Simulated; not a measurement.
This concerns the energy of the reaction as written. Reaction: 2 cell C → cell A + cell B. Negative: the products are lower in energy.

Cell A: a slab of Cu (fcc, Fm-3m) cut along (100), 46 atoms, square cell of 7.70 Å (59.3 Å²), symmetry P4mm within 0.02 Å, 8.8 Å thick under 16 Å of vacuum, in-plane vectors held at the crystal's; planes from bottom to top: Cu9 × 5 | Cu, its two faces unlike (dipole correction applied); added, foreign or displaced atoms, above the top plane: Cu bound to 4 Cu at 2.42 Å; spin state with PBE: run without spin, k-point mesh 5×5×1.
```yaml
crystal:
  lattice:
    - [7.69821, 0.00000, 0.00000]
    - [0.00000, 7.69821, 0.00000]
    - [0.00000, 0.00000, 25.06490]
  atoms:
    - { symbol: Cu, position: [0.00000, 0.00000, 0.32113] }
    - { symbol: Cu, position: [0.33349, 0.00000, 0.32113] }
    - { symbol: Cu, position: [0.66651, 0.00000, 0.32113] }
    - { symbol: Cu, position: [0.00000, 0.33349, 0.32113] }
    - { symbol: Cu, position: [0.33325, 0.33325, 0.32094] }
    - { symbol: Cu, position: [0.66675, 0.33325, 0.32094] }
    - { symbol: Cu, position: [0.00000, 0.66651, 0.32113] }
    - { symbol: Cu, position: [0.33325, 0.66675, 0.32094] }
    - { symbol: Cu, position: [0.66675, 0.66675, 0.32094] }
    - { symbol: Cu, position: [0.16656, 0.16656, 0.39121] }
    - { symbol: Cu, position: [0.50000, 0.16684, 0.39114] }
    - { symbol: Cu, position: [0.83344, 0.16656, 0.39121] }
    - { symbol: Cu, position: [0.16684, 0.50000, 0.39114] }
    - { symbol: Cu, position: [0.50000, 0.50000, 0.39121] }
    - { symbol: Cu, position: [0.83316, 0.50000, 0.39114] }
    - { symbol: Cu, position: [0.16656, 0.83344, 0.39121] }
    - { symbol: Cu, position: [0.50000, 0.83316, 0.39114] }
    - { symbol: Cu, position: [0.83344, 0.83344, 0.39121] }
    - { symbol: Cu, position: [0.00000, 0.00000, 0.46455] }
    - { symbol: Cu, position: [0.33314, 0.00000, 0.46390] }
    - { symbol: Cu, position: [0.66686, 0.00000, 0.46390] }
    - { symbol: Cu, position: [0.00000, 0.33314, 0.46390] }
    - { symbol: Cu, position: [0.33304, 0.33304, 0.46415] }
    - { symbol: Cu, position: [0.66696, 0.33304, 0.46415] }
    - { symbol: Cu, position: [0.00000, 0.66686, 0.46390] }
    - { symbol: Cu, position: [0.33304, 0.66696, 0.46415] }
    - { symbol: Cu, position: [0.66696, 0.66696, 0.46415] }
    - { symbol: Cu, position: [0.16728, 0.16728, 0.53704] }
    - { symbol: Cu, position: [0.50000, 0.16694, 0.53676] }
    - { symbol: Cu, position: [0.83272, 0.16728, 0.53704] }
    - { symbol: Cu, position: [0.16694, 0.50000, 0.53676] }
    - { symbol: Cu, position: [0.50000, 0.50000, 0.53634] }
    - { symbol: Cu, position: [0.83306, 0.50000, 0.53676] }
    - { symbol: Cu, position: [0.16728, 0.83272, 0.53704] }
    - { symbol: Cu, position: [0.50000, 0.83306, 0.53676] }
    - { symbol: Cu, position: [0.83272, 0.83272, 0.53704] }
    - { symbol: Cu, position: [0.00000, 0.00000, 0.60701] }
    - { symbol: Cu, position: [0.33358, 0.00000, 0.60709] }
    - { symbol: Cu, position: [0.66642, 0.00000, 0.60709] }
    - { symbol: Cu, position: [0.00000, 0.33358, 0.60709] }
    - { symbol: Cu, position: [0.33091, 0.33091, 0.60848] }
    - { symbol: Cu, position: [0.66909, 0.33091, 0.60848] }
    - { symbol: Cu, position: [0.00000, 0.66642, 0.60709] }
    - { symbol: Cu, position: [0.33091, 0.66909, 0.60848] }
    - { symbol: Cu, position: [0.66909, 0.66909, 0.60848] }
    - { symbol: Cu, position: [0.50000, 0.50000, 0.67116] }
```

Cell B: a slab of Cu (fcc, Fm-3m) cut along (100), 44 atoms, square cell of 7.70 Å (59.3 Å²), symmetry P4mm within 0.02 Å, 7.1 Å thick under 16 Å of vacuum, in-plane vectors held at the crystal's; planes from bottom to top: Cu9 × 4 | Cu8; Cu missing from the crystal's sites; spin state with PBE: run without spin, k-point mesh 5×5×1.
```
CELL_PARAMETERS angstrom
      7.69821     0.00000     0.00000
      0.00000     7.69821     0.00000
      0.00000     0.00000    23.25795
ATOMIC_POSITIONS crystal
  Cu 0.00003 0.00003 0.34602
  Cu 0.33333 0.00037 0.34615
  Cu 0.66663 0.00003 0.34602
  Cu 0.00037 0.33333 0.34615
  Cu 0.33333 0.33333 0.34597
  Cu 0.66629 0.33333 0.34615
  Cu 0.00003 0.66663 0.34602
  Cu 0.33333 0.66629 0.34615
  Cu 0.66663 0.66663 0.34602
  Cu 0.16677 0.16677 0.42168
  Cu 0.49990 0.16677 0.42168
  Cu 0.83333 0.16686 0.42164
  Cu 0.16677 0.49990 0.42168
  Cu 0.49990 0.49990 0.42168
  Cu 0.83333 0.49981 0.42164
  Cu 0.16686 0.83333 0.42164
  Cu 0.49981 0.83333 0.42164
  Cu 0.83333 0.83333 0.42131
  Cu 0.00033 0.00033 0.49991
  Cu 0.33333 0.00046 0.50031
  Cu 0.66634 0.00033 0.49991
  Cu 0.00046 0.33333 0.50031
  Cu 0.33333 0.33333 0.50072
  Cu 0.66620 0.33333 0.50031
  Cu 0.00033 0.66634 0.49991
  Cu 0.33333 0.66620 0.50031
  Cu 0.66634 0.66634 0.49991
  Cu 0.16914 0.16914 0.57940
  Cu 0.49753 0.16914 0.57940
  Cu 0.83333 0.16625 0.57833
  Cu 0.16914 0.49753 0.57940
  Cu 0.49753 0.49753 0.57940
  Cu 0.83333 0.50041 0.57833
  Cu 0.16625 0.83333 0.57833
  Cu 0.50041 0.83333 0.57833
  Cu 0.83333 0.83333 0.57760
  Cu 0.00003 0.00003 0.65318
  Cu 0.33333 0.99857 0.65298
  Cu 0.66663 0.00003 0.65318
  Cu 0.99857 0.33333 0.65298
  Cu 0.66810 0.33333 0.65298
  Cu 0.00003 0.66663 0.65318
  Cu 0.33333 0.66810 0.65298
  Cu 0.66663 0.66663 0.65318
```

Cell C: a slab of Cu (fcc, Fm-3m) cut along (100), 45 atoms, square cell of 7.70 Å (59.3 Å²), symmetry P4/mmm within 0.02 Å, 7.2 Å thick under 16 Å of vacuum, in-plane vectors held at the crystal's; planes from bottom to top: Cu9 × 5; all atoms within 0.5 Å of the crystal's sites, so no reconstruction; spin state with PBE: run without spin, k-point mesh 5×5×1.
```xyz
45
Lattice="7.6982 0.0000 0.0000 0.0000 7.6982 0.0000 0.0000 0.0000 23.2579" Properties=species:S:1:pos:R:3 pbc="T T T"
Cu     0.0000     0.0000     8.0412
Cu     2.5661     0.0000     8.0412
Cu     5.1321     0.0000     8.0412
Cu     0.0000     2.5661     8.0412
Cu     2.5661     2.5661     8.0412
Cu     5.1321     2.5661     8.0412
Cu     0.0000     5.1321     8.0412
Cu     2.5661     5.1321     8.0412
Cu     5.1321     5.1321     8.0412
Cu     1.2830     1.2830     9.8017
Cu     3.8491     1.2830     9.8017
Cu     6.4152     1.2830     9.8017
Cu     1.2830     3.8491     9.8017
Cu     3.8491     3.8491     9.8017
Cu     6.4152     3.8491     9.8017
Cu     1.2830     6.4152     9.8017
Cu     3.8491     6.4152     9.8017
Cu     6.4152     6.4152     9.8017
Cu     0.0000     0.0000    11.6290
Cu     2.5661     0.0000    11.6290
Cu     5.1321     0.0000    11.6290
Cu     0.0000     2.5661    11.6290
Cu     2.5661     2.5661    11.6290
Cu     5.1321     2.5661    11.6290
Cu     0.0000     5.1321    11.6290
Cu     2.5661     5.1321    11.6290
Cu     5.1321     5.1321    11.6290
Cu     1.2830     1.2830    13.4563
Cu     3.8491     1.2830    13.4563
Cu     6.4152     1.2830    13.4563
Cu     1.2830     3.8491    13.4563
Cu     3.8491     3.8491    13.4563
Cu     6.4152     3.8491    13.4563
Cu     1.2830     6.4152    13.4563
Cu     3.8491     6.4152    13.4563
Cu     6.4152     6.4152    13.4563
Cu     0.0000     0.0000    15.2167
Cu     2.5661     0.0000    15.2167
Cu     5.1321     0.0000    15.2167
Cu     0.0000     2.5661    15.2167
Cu     2.5661     2.5661    15.2167
Cu     5.1321     2.5661    15.2167
Cu     0.0000     5.1321    15.2167
Cu     2.5661     5.1321    15.2167
Cu     5.1321     5.1321    15.2167
```

All numbers come from an electronic-structure code, plane waves with PAW, its PAW set soft_1, cutoff 420 eV, 500 eV for r2SCAN. The structures are at rest with PBE, within the held lattices; other levels are single points on them. Neutral cells; Fermi-Dirac smearing of at most 0.10 eV in the solids, energies taken to zero width. The lattices are those relaxed with PBE, so at other levels the solids can be strained, which adds to the spread. Larger cells are relaxed from a start prepared with the learned potential CHGNet, on a coarser mesh till forces fall under 0.03 eV/Å, which some starts already meet. A dispersion term (D3(BJ), or D4 for r2SCAN) was computed beside these levels and is taken off wherever the name lacks it. Space groups of crystals are read within 0.01 Å. Static lattices, no vibrational contributions. No structure search was made; lower ones may exist. Values are for these cell sizes. Cell A has symmetry P4mm within 0.02 Å and got no random move, so less symmetric positions, which may lie lower, weren't tried. Cell B has symmetry P4mm within 0.02 Å and got no random move, so less symmetric positions, which may lie lower, weren't tried.

Problem. Estimate the value that r2SCAN returns for this input.

Solution. 1.25 eV, for 2 cell C → cell A + cell B.

Problem. List the value at the remaining levels and say how far they part.

Solution. 
```json
[
 {"Functional": "PBE", "value (eV)": "1.16", "less r2SCAN": "-0.09"}
]
```

The levels shown span 0.09 eV, from PBE (1.16) to r2SCAN (1.25).
